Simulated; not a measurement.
```yaml
crystal:
  lattice:
    - [3.27111, 0.00000, 0.00000]
    - [-1.63556, 2.83287, 0.00000]
    - [0.00000, 0.00000, 24.70000]
  atoms:
    - { symbol: Zn, position: [0.33333, 0.66667, 0.35834] }
    - { symbol: O, position: [0.66667, 0.33333, 0.35726] }
    - { symbol: Zn, position: [0.33333, 0.66667, 0.50001] }
    - { symbol: O, position: [0.66667, 0.33333, 0.50001] }
    - { symbol: Zn, position: [0.33333, 0.66667, 0.64165] }
    - { symbol: O, position: [0.66667, 0.33333, 0.64273] }
```

Methods: PBE+D3(BJ) (plane waves to 420 eV, PAW); PBE+D3(BJ) with spin-orbit coupling (plane waves to 420 eV, PAW). Geometries and values that name no level are of the first. Values not marked SOC have no spin–orbit coupling; PBE gaps are too small against experiment. Its k-point mesh 12×12×1, Fermi–Dirac width 0.01 eV. A dipole correction is on.

### Question
Name the layers and their stacking, and give its gap.

### Answer
3 layers of ZnO-ML, started at parallel, no shift (facing O atop O and Zn atop Zn, which symmetry holds and which is mostly a maximum against sliding; ZnO-ML a predicted or substrate-bound sheet, here free).
| Item | Value |
|---|---|
| step of the vacuum level across the stack (top less bottom) | 0.00 eV |
| PBE gap over the mesh and listed points off it | 1.00 eV, direct |
| valence and conduction edges under the vacuum level of the lower face | 5.26 and 4.26 eV |
| PBE+SOC gap at the same geometry | 0.96 eV |
